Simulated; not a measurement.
Cell and atoms of amorphous carbon (C150):

```yaml
crystal:
  lattice:
    - [10.75464, -0.19376, 0.08007]
    - [-0.19376, 10.57655, 0.02682]
    - [0.08007, 0.02682, 10.44246]
  atoms:
    - { symbol: C, position: [0.61262, 0.87893, 0.93579] }
    - { symbol: C, position: [0.66708, 0.50387, 0.68482] }
    - { symbol: C, position: [0.31668, 0.26773, 0.40734] }
    - { symbol: C, position: [0.71804, 0.73665, 0.06384] }
    - { symbol: C, position: [0.62620, 0.76493, 0.67780] }
    - { symbol: C, position: [0.98191, 0.65334, 0.76095] }
    - { symbol: C, position: [0.12015, 0.04104, 0.10155] }
    - { symbol: C, position: [0.27212, 0.96727, 0.94515] }
    - { symbol: C, position: [0.22408, 0.89224, 0.47694] }
    - { symbol: C, position: [0.95800, 0.36798, 0.92968] }
    - { symbol: C, position: [0.19685, 0.77981, 0.26809] }
    - { symbol: C, position: [0.50294, 0.20778, 0.02067] }
    - { symbol: C, position: [0.60630, 0.94903, 0.81271] }
    - { symbol: C, position: [0.27860, 0.60416, 0.42077] }
    - { symbol: C, position: [0.31735, 0.73200, 0.62781] }
    - { symbol: C, position: [0.38560, 0.23638, 0.09842] }
    - { symbol: C, position: [0.41236, 0.73067, 0.28620] }
    - { symbol: C, position: [0.38647, 0.44015, 0.76069] }
    - { symbol: C, position: [0.28690, 0.91722, 0.08461] }
    - { symbol: C, position: [0.46802, 0.82103, 0.20913] }
    - { symbol: C, position: [0.92594, 0.10874, 0.39017] }
    - { symbol: C, position: [0.81195, 0.23087, 0.83765] }
    - { symbol: C, position: [0.54332, 0.74975, 0.92322] }
    - { symbol: C, position: [0.76924, 0.11991, 0.23511] }
    - { symbol: C, position: [0.59455, 0.89775, 0.68879] }
    - { symbol: C, position: [0.26694, 0.50644, 0.15650] }
    - { symbol: C, position: [0.17699, 0.82485, 0.13323] }
    - { symbol: C, position: [0.97853, 0.89490, 0.66480] }
    - { symbol: C, position: [0.45652, 0.45438, 0.37965] }
    - { symbol: C, position: [0.72809, 0.39349, 0.70289] }
    - { symbol: C, position: [0.38668, 0.35169, 0.32345] }
    - { symbol: C, position: [0.05462, 0.01365, 0.68188] }
    - { symbol: C, position: [0.63532, 0.37320, 0.90674] }
    - { symbol: C, position: [0.43435, 0.51751, 0.00572] }
    - { symbol: C, position: [0.41264, 0.41061, 0.90107] }
    - { symbol: C, position: [0.25013, 0.61362, 0.07945] }
    - { symbol: C, position: [0.93516, 0.42533, 0.22648] }
    - { symbol: C, position: [0.56150, 0.15649, 0.73048] }
    - { symbol: C, position: [0.14167, 0.69348, 0.07138] }
    - { symbol: C, position: [0.86212, 0.77440, 0.47620] }
    - { symbol: C, position: [0.02582, 0.62682, 0.17215] }
    - { symbol: C, position: [0.21102, 0.22215, 0.62780] }
    - { symbol: C, position: [0.77121, 0.84578, 0.39170] }
    - { symbol: C, position: [0.79712, 0.24894, 0.22834] }
    - { symbol: C, position: [0.08131, 0.83632, 0.87515] }
    - { symbol: C, position: [0.08727, 0.78780, 0.34171] }
    - { symbol: C, position: [0.93751, 0.63102, 0.62099] }
    - { symbol: C, position: [0.36531, 0.05123, 0.47927] }
    - { symbol: C, position: [0.45875, 0.24047, 0.76690] }
    - { symbol: C, position: [0.89518, 0.80664, 0.20854] }
    - { symbol: C, position: [0.92690, 0.66421, 0.40432] }
    - { symbol: C, position: [0.67435, 0.46631, 0.46315] }
    - { symbol: C, position: [0.40366, 0.34097, 0.68052] }
    - { symbol: C, position: [0.24140, 0.03307, 0.16557] }
    - { symbol: C, position: [0.38623, 0.46030, 0.13295] }
    - { symbol: C, position: [0.19385, 0.52999, 0.81850] }
    - { symbol: C, position: [0.27287, 0.26511, 0.02503] }
    - { symbol: C, position: [0.09398, 0.84547, 0.45507] }
    - { symbol: C, position: [0.98362, 0.71840, 0.28161] }
    - { symbol: C, position: [0.74265, 0.42308, 0.09957] }
    - { symbol: C, position: [0.76264, 0.64409, 0.80931] }
    - { symbol: C, position: [0.95739, 0.13164, 0.97398] }
    - { symbol: C, position: [0.03309, 0.09854, 0.58232] }
    - { symbol: C, position: [0.32514, 0.28043, 0.56732] }
    - { symbol: C, position: [0.41734, 0.95376, 0.55239] }
    - { symbol: C, position: [0.71588, 0.29988, 0.13843] }
    - { symbol: C, position: [0.73400, 0.29750, 0.61212] }
    - { symbol: C, position: [0.35947, 0.63795, 0.00645] }
    - { symbol: C, position: [0.41754, 0.86436, 0.08248] }
    - { symbol: C, position: [0.56485, 0.54984, 0.03100] }
    - { symbol: C, position: [0.90931, 0.23999, 0.92184] }
    - { symbol: C, position: [0.89872, 0.31024, 0.28620] }
    - { symbol: C, position: [0.89271, 0.01979, 0.92980] }
    - { symbol: C, position: [0.23305, 0.07718, 0.29525] }
    - { symbol: C, position: [0.63833, 0.58481, 0.78921] }
    - { symbol: C, position: [0.96566, 0.03293, 0.48939] }
    - { symbol: C, position: [0.78841, 0.12525, 0.75937] }
    - { symbol: C, position: [0.60783, 0.28538, 0.42361] }
    - { symbol: C, position: [0.89464, 0.60645, 0.12259] }
    - { symbol: C, position: [0.32055, 0.85312, 0.56186] }
    - { symbol: C, position: [0.73737, 0.85338, 0.00218] }
    - { symbol: C, position: [0.48915, 0.07497, 0.95685] }
    - { symbol: C, position: [0.58754, 0.10767, 0.58787] }
    - { symbol: C, position: [0.61106, 0.67198, 0.02155] }
    - { symbol: C, position: [0.56330, 0.06680, 0.83321] }
    - { symbol: C, position: [0.61911, 0.68463, 0.55588] }
    - { symbol: C, position: [0.16540, 0.43815, 0.22068] }
    - { symbol: C, position: [0.64459, 0.83659, 0.36617] }
    - { symbol: C, position: [0.85719, 0.91777, 0.01353] }
    - { symbol: C, position: [0.53963, 0.68688, 0.78198] }
    - { symbol: C, position: [0.71406, 0.33950, 0.49165] }
    - { symbol: C, position: [0.09490, 0.22260, 0.56679] }
    - { symbol: C, position: [0.62357, 0.20611, 0.09899] }
    - { symbol: C, position: [0.38764, 0.66778, 0.72156] }
    - { symbol: C, position: [0.94664, 0.87971, 0.10041] }
    - { symbol: C, position: [0.64999, 0.45553, 0.01031] }
    - { symbol: C, position: [0.10859, 0.71485, 0.93247] }
    - { symbol: C, position: [0.52482, 0.95732, 0.03594] }
    - { symbol: C, position: [0.40567, 0.33915, 0.19430] }
    - { symbol: C, position: [0.96968, 0.57422, 0.49335] }
    - { symbol: C, position: [0.10011, 0.62676, 0.83439] }
    - { symbol: C, position: [0.98573, 0.80588, 0.77694] }
    - { symbol: C, position: [0.42070, 0.75288, 0.98911] }
    - { symbol: C, position: [0.23695, 0.63860, 0.55610] }
    - { symbol: C, position: [0.53676, 0.19439, 0.48475] }
    - { symbol: C, position: [0.28897, 0.35497, 0.93364] }
    - { symbol: C, position: [0.59814, 0.97980, 0.15521] }
    - { symbol: C, position: [0.28472, 0.70267, 0.31226] }
    - { symbol: C, position: [0.84182, 0.90540, 0.29203] }
    - { symbol: C, position: [0.50874, 0.30935, 0.89568] }
    - { symbol: C, position: [0.06305, 0.14333, 0.05359] }
    - { symbol: C, position: [0.13448, 0.26552, 0.07001] }
    - { symbol: C, position: [0.58225, 0.73590, 0.43541] }
    - { symbol: C, position: [0.85126, 0.48094, 0.14247] }
    - { symbol: C, position: [0.16721, 0.94158, 0.86598] }
    - { symbol: C, position: [0.14985, 0.03290, 0.76556] }
    - { symbol: C, position: [0.36138, 0.05802, 0.90158] }
    - { symbol: C, position: [0.16663, 0.29701, 0.21838] }
    - { symbol: C, position: [0.87261, 0.44897, 0.87036] }
    - { symbol: C, position: [0.65189, 0.55886, 0.56173] }
    - { symbol: C, position: [0.40035, 0.18204, 0.48038] }
    - { symbol: C, position: [0.66116, 0.09489, 0.15986] }
    - { symbol: C, position: [0.95237, 0.24834, 0.39276] }
    - { symbol: C, position: [0.75821, 0.35836, 0.83301] }
    - { symbol: C, position: [0.21654, 0.21313, 0.30870] }
    - { symbol: C, position: [0.97155, 0.88429, 0.51872] }
    - { symbol: C, position: [0.17527, 0.53848, 0.50585] }
    - { symbol: C, position: [0.87113, 0.58060, 0.83254] }
    - { symbol: C, position: [0.83664, 0.01015, 0.80828] }
    - { symbol: C, position: [0.53885, 0.97545, 0.59581] }
    - { symbol: C, position: [0.57933, 0.41658, 0.38542] }
    - { symbol: C, position: [0.58124, 0.88158, 0.24668] }
    - { symbol: C, position: [0.40909, 0.56483, 0.41957] }
    - { symbol: C, position: [0.18086, 0.42081, 0.90117] }
    - { symbol: C, position: [0.69607, 0.16743, 0.66020] }
    - { symbol: C, position: [0.34738, 0.14301, 0.79841] }
    - { symbol: C, position: [0.86052, 0.87860, 0.75142] }
    - { symbol: C, position: [0.26521, 0.00708, 0.41043] }
    - { symbol: C, position: [0.05233, 0.49525, 0.21969] }
    - { symbol: C, position: [0.31325, 0.55193, 0.75979] }
    - { symbol: C, position: [0.77109, 0.75949, 0.71652] }
    - { symbol: C, position: [0.84973, 0.04363, 0.29534] }
    - { symbol: C, position: [0.07216, 0.91620, 0.10800] }
    - { symbol: C, position: [0.81858, 0.70504, 0.14132] }
    - { symbol: C, position: [0.23501, 0.13718, 0.73226] }
    - { symbol: C, position: [0.48074, 0.67820, 0.38545] }
    - { symbol: C, position: [0.08250, 0.37063, 0.97635] }
    - { symbol: C, position: [0.03708, 0.31801, 0.48111] }
    - { symbol: C, position: [0.05775, 0.46084, 0.48971] }
    - { symbol: C, position: [0.84167, 0.71144, 0.60224] }
```

Level of theory: PBE, scalar-relativistic without spin-orbit coupling (plane waves to 420 eV, PAW). Neutral PBE cell, which sets geometry, pressure and energy: sampling: a 2×2×2 Γ-centred mesh; Fermi-Dirac width 0.05 eV; no spin polarisation.

It comes from a melt-quench run on a machine-learned potential (CHGNet), relaxed afterwards by DFT. The hot cell started wider than the set density and was brought back towards it in steps. It is the lowest in DFT energy of 4 quenches. It is a model cell: composition and starting density were chosen by hand, and all elements were melted together. No dispersion term was used. Its density started from a set value of 2.58 and ended at 2.52 g/cm³. Cooling (nominally 1600 K/ps over its main leg) ran many orders faster than in experiment, which tends to leave more defects and strain. One small periodic cell is one sample of the glass; other quenches scatter about these values. The volume was held where the preparation left it and the shape relaxed.

Q: Give the pressure, the energy against reference phases and the spacing of the highest filled and lowest empty levels.

A: 
* **Pressure on a 2×2×2 Γ-centred mesh**: 4.97 GPa
* **Largest force and stress component on that mesh (the relaxation ran on one k-point at (1/4, 1/4, 1/4))**: 0.17 eV/Å and 5.0 GPa
* **Energy relative to graphite (lowest mix at this level among the phases computed, not always the ambient ones)**: 0.699 eV/atom
* **Gap on a 2×2×2 Γ-centred mesh (PBE)**: within the smearing (under twice its width)

The levels at the Fermi energy are partly filled. A closed spacing in one fast-quenched cell at PBE doesn't show the material to be a metal.

Cut-offs for bonds: C-C 1.82 Å.
